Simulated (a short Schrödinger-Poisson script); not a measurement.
Gated Al0.25Ga0.75N/GaN polarisation-induced gas

Stack: gated Al0.25Ga0.75N/GaN polarisation-induced gas, at 300 K.

```tsv
layer	material	thickness (nm)	Na (cm⁻³)
1	Al0.25Ga0.75N	10	-
2	GaN	6000	2e14
```

The device is made up for the run: typed textbook-type constants, with dimensions and the other settings drawn at random. Al0.25Ga0.75N: permittivity 9.35, conduction-band edge (eV) 0.336, gap (eV) 3.91, electron mass (mₑ) 0.23, Nv at 300 K (cm⁻³) 4.6e19. GaN: permittivity 9.5, conduction-band edge (eV) 0, gap (eV) 3.43, Nv at 300 K (cm⁻³) 4.6e19.

Channel valleys (confinement mass, in-plane density-of-states mass, number): Γ 0.2, 0.2, 1. At the gate the conduction-band edge of layer 1 lies 1.17 eV − eVg above the Fermi level of the channel; the field vanishes at the back. Sheet of polarisation charge: +1.2e13 e/cm² at 10 nm from the gate. The barrier under the gate holds no holes. Gaps are held at their typed values at every temperature. Mesh 0.08 nm at interfaces.

From a short Schrödinger-Poisson script (our own, NumPy): 1D Poisson equation in equilibrium, electrons quantum, Hartree (BenDaniel-Duke, 40 states a valley, the channel's in-plane mass for all, wave functions free to enter the barrier), parabolic valleys, classical holes, full ionisation, no traps, pinning or gate leakage.

| Vg (V) | electrons (cm⁻²) | in the channel layer | C (μF/cm²) | Γ E0 (meV) | Γ E1 (meV) |
|---|---|---|---|---|---|
| 0.5 | 8.67e12 | 7.90e12 | 0.760 | -88.0 | 19.2 |
| 0.2 | 7.26e12 | 6.75e12 | 0.747 | -72.6 | 25.0 |
| -0.1 | 5.87e12 | 5.56e12 | 0.734 | -56.7 | 30.9 |
| -0.4 | 4.51e12 | 4.33e12 | 0.718 | -39.9 | 37.2 |
| -0.7 | 3.18e12 | 3.10e12 | 0.696 | -21.3 | 44.4 |
| -1 | 1.91e12 | 1.88e12 | 0.659 | 1.3 | 54.1 |
| -1.3 | 7.51e11 | 7.46e11 | 0.564 | 36.3 | 72.4 |
| -1.6 | 1.96e10 | 1.96e10 | 0.0969 | 149.3 | 163.7 |

Gate voltages with under 1e6 electrons/cm² are left out.

Subbands count from the Fermi level.
